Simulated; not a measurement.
Antifluorite Li2Te was calculated with PBEsol-D3(BJ) (PAW).

Numerical settings: plane-wave cutoff 520 eV, 10×10×10 k mesh, Fermi–Dirac smearing 0.01 eV, scalar-relativistic PAW data made under PBE.

Pressure at four volumes; x = ln(V/20.861 Å³). One pressure is withheld.

```
V (Å³/atom)        x  P (GPa)
-----------  -------  -------
19.609       -0.0619        ?
20.027       -0.0408    1.342
20.861        0.0000   -0.033
22.113        0.0583   -1.650
```

Problem. Pass a parabola P(x) through the three rows shown, estimate the bulk modulus and its pressure derivative near zero pressure, and predict the withheld pressure.

Solution. Slopes between the rows: (-0.033 − (1.342))/(0.0000 − (-0.0408)) = -33.70 and (-1.650 − (-0.033))/(0.0583 − (0.0000)) = -27.74 GPa. Their difference over the span 0.0991 is c = 5.96/0.0991 = 60.1 GPa, so P(x) = 1.342 + (-33.70)(x − (-0.0408)) + 60.1 (x − (-0.0408))(x − (0.0000)). At the middle row B = −dP/dx = −[-33.70 + 60.1 × 0.0408] = 31.2 GPa, and B′ = dB/dP = 2c/B = 3.9. At x = -0.0619 the parabola gives 2.132 GPa; the run gives 2.138 GPa. The Birch–Murnaghan fit to the energies at all volumes has B0 = 31.2 GPa and B′ = 3.9.

Spin–orbit coupling is not included.

The program is a first-principles code.
